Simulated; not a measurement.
The parent structure is CdS in the zinc blende structure (space group F-43m, No. 216).

```
CdS
1.0
    0.00000     2.91212     2.91212
    2.91212     0.00000     2.91212
    2.91212     2.91212     0.00000
Cd S
1 1
Direct
  0.00000   0.00000   0.00000
  0.25000   0.25000   0.25000
```

Cartesian axes are those of the cell as printed.

All numbers come from DFT with PBEsol, PAW potentials and a 420 eV plane-wave cutoff, no SOC.

Before the change:

The band gap is 1.01 eV.

Now apply this change: a pure shear with ε_xy = ε_yx = 0.0029; the atoms relax in the strained cell.

Task: What does the calculation give for the stress and band gap after the change?

Result: The stress (xx, yy, zz, yz, xz, xy; compression positive) is (0.00, 0.00, 0.00, 0.00, 0.00, -0.15) GPa; the band gap decreases by 0.01 eV, from 1.01 eV to 1.00 eV.

No phonon test of stability was made.
